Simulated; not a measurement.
A self-consistent single point of WO₃ (P6/mmm, 12 atoms in the cell) with the unnamed code.

Computed with PBEsol, PAW files at level accurate made with PBE (plane waves; the unnamed code).

```
WO3
1.0
    7.34617     0.00000     0.00000
   -3.67308     6.36197     0.00000
    0.00000     0.00000     3.92473
W O
3 9
Cartesian
  3.67308   0.00000   0.00000
  1.83654   3.18098   0.00000
 -1.83654   3.18098   0.00000
  3.67308   0.00000   1.96237
  1.83654   3.18098   1.96237
 -1.83654   3.18098   1.96237
  0.00000   2.69747   0.00000
  5.01009   1.34874   0.00000
  1.33700   5.01323   0.00000
  3.67308   3.66449   0.00000
 -1.33700   5.01323   0.00000
  2.33608   1.34874   0.00000
```

Reference input (self-consistent single point, DFT, PBEsol, plane waves, default PAW files made with PBE): basis.ecutwfc = 420 eV; kpoints.mp_grid.grid = 5 5 9; hamiltonian.xc = pbesol; hamiltonian.pseudopotentials = {kind: paw} (the program's default PAW files); scf.occupations.method = gaussian; scf.occupations.width = 0.1 eV. This run's input differs from it in these lines:

Unnamed-code input:
```diff
@@ -19,4 +19,2 @@
     - { symbol: O, position: [0.424000, 0.212000, 0.000000] }
-basis:
-  ecutwfc: 420.0
 kpoints:
@@ -28,2 +26,3 @@
     kind: paw
+    level: accurate
 scf:
```

The program printed (abridged):

```
SCF iter   1: F=—  HF=-58310.373133 eV  |F-HF|=—  |Δ(HF+E_count)|=         —  Δρ=9.02e-2  dr2=1.28e1  ethr=3.10e-3  ⟨swp⟩=5.7  Hψ=8582  notcnv=0  defer=7
all-band conjugate gradients solve this SCF's bands
preconditioner: auto → Resta (q_TF=auto, 2.602 Å⁻¹)
SCF iter   2: F=—  HF=-58307.998057 eV  |F-HF|=—  |Δ(HF+E_count)|=    2.38e0  Δρ=5.25e-2  dr2=3.53e0  ethr=3.10e-3  ⟨swp⟩=3.0  Hψ=3729  notcnv=0  defer=133
   [... lines left out ...]
SCF iter   6: F=—  HF=-58307.395840 eV  |F-HF|=—  |Δ(HF+E_count)|=   4.29e-4  Δρ=4.21e-4  dr2=1.60e-4  ethr=2.06e-6  ⟨swp⟩=2.5  Hψ=3631  notcnv=0  defer=125
SCF iter   7: F=—  HF=-58307.395862 eV  |F-HF|=—  |Δ(HF+E_count)|=   2.27e-5  Δρ=1.11e-4  dr2=8.09e-6  ethr=1.16e-7  ⟨swp⟩=2.0  Hψ=2774  notcnv=0  defer=125
SCF iter   8: F=—  HF=-58307.396207 eV  |F-HF|=—  |Δ(HF+E_count)|=   3.45e-4  Δρ=1.89e-5  dr2=6.23e-7  ethr=5.86e-9  ⟨swp⟩=2.0  Hψ=3533  notcnv=0  defer=125
SCF iter   9: F=-58307.396207 eV  HF=-58307.396207 eV  |F-HF|=2.61e-8  |Δ(HF+E_count)|=   5.16e-8  Δρ=5.14e-6  dr2=4.18e-8  ethr=7.25e-11  ⟨swp⟩=13.8  Hψ=11015  notcnv=0
SCF 1 converged in 9 iterations: F = -58307.396207 eV  dr2 = 4.18e-8
Free energy (F): -58307.396207 eV
Internal energy: -58307.396206 eV  (E = F + TS)
E sigma→0 (E₀):  -58307.396207 eV
Entropy (-TS):   -0.000001 eV (-0.000 meV/atom)
Fermi energy:    6.227663 eV
--- Forces (eV/Å), atoms counted from 1 ---
  atom   1  W     -0.00000000     0.00000000     0.00000000
  atom   2  W      0.00000000     0.00000000     0.00000000
  atom   3  W     -0.00000000     0.00000000     0.00000000
  atom   4  O     -0.00000000    -0.00000000     0.00000000
  atom   5  O     -0.00000000    -0.00000000     0.00000000
  atom   6  O      0.00000000     0.00000000     0.00000000
  atom   7  O      0.00000001     0.32446278    -0.00000000
  atom   8  O     -0.28099300     0.16223140    -0.00000000
   [... lines left out ...]
  atom  12  O      0.28099302     0.16223138     0.00000000
--- Stress (GPa, compression-positive) ---
        0.135844       0.000000      -0.000000
        0.000000       0.135844       0.000000
       -0.000000       0.000000     -16.508289
  P = ⅓ Tr σ = -5.4122 GPa (-54.122 kbar)
  The stress holds the Pulay correction. Without it, at fixed plane waves, as pw.x and ABINIT print it: P = -5.4677 GPa
```

The run converged in 9 iterations. Against the reference run the pressure goes from -5.53 to -5.41 GPa, the largest force moves little (0.331 to 0.324 eV/Å) and the gap on the mesh moves little (0.563 to 0.570 eV). The full log also holds: “WARN basis.ecutwfc = 900 eV, the default”.

The starting cell comes from a database of published, mostly measured structures (it also holds non-ambient and calculated ones), without a prior relaxation at this level. Its lattice was rescaled by a random factor within 2.5 % of one. Spin-orbit coupling is off. With a pressure of about -5 GPa the cell is away from its equilibrium volume at this level. The unnamed code's pressure includes its estimate of the finite-basis (Pulay) stress.

Cost on one core of a shared machine: roughly 50 s.
